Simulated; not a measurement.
The parent structure is an ordered model of ZnInGaO4 (space group R3m, No. 160), with Ga and Zn in separate layers; in the real crystal they share one kind of site at random.

```
ZnInGaO4
1.0
    1.67802     0.96880     8.70383
   -1.67802     0.96880     8.70383
    0.00000    -1.93761     8.70383
In Ga Zn O
1 1 1 4
Cartesian
  0.00000   0.00000  26.03106
  0.00000   0.00000   5.56036
  0.00000   0.00000  20.39825
  0.00000   0.00000   3.56366
  0.00000   0.00000  22.95097
  0.00000   0.00000   7.54012
  0.00000   0.00000  18.40152
```

Cartesian axes are those of the cell as printed.

(Cell as relaxed with PBE.)

Levels (PAW): PBE (420 eV, no SOC); r2SCAN (500 eV, no spin-orbit coupling).

Each level relaxes its own structure.

```json
[
 {"base": "volume per atom", "PBE": "12.13 Å³", "r2SCAN": "11.64 Å³"},
 {"base": "lattice parameter a", "PBE": "3.356 Å", "r2SCAN": "3.311 Å"},
 {"base": "band gap", "PBE": "1.11 eV", "r2SCAN": "1.77 eV"}
]
```

Modification: compressive biaxial strain of 3.73 % in the plane normal to [001], as in epitaxy on a mismatched substrate; the out-of-plane cell vector and the atoms relax.

```json
[
 {"quantity": "out-of-plane strain", "PBE": "+3.39 %", "r2SCAN": "+3.47 %"},
 {"quantity": "valence-band top at Γ (three highest levels, from the VBM)", "PBE": "0.00, 0.00, -0.64 eV", "r2SCAN": "0.00, 0.00, -0.74 eV"},
 {"quantity": "energy relative to the base (free energy F)", "PBE": "+30 meV/atom", "r2SCAN": "+33 meV/atom"},
 {"quantity": "band gap", "PBE": "1.12 eV", "r2SCAN": "1.79 eV"}
]
```

PBE's out-of-plane strain lies 0.08 % below r2SCAN's; PBE's energy relative to the base lies 3.1 meV/atom below r2SCAN's; PBE's band gap lies 0.664 eV below r2SCAN's. Neither level is exact; r2SCAN is the comparison here, not a measurement.

Semilocal Kohn–Sham gaps tend to fall short of experiment. Stability against distortions was not tested.
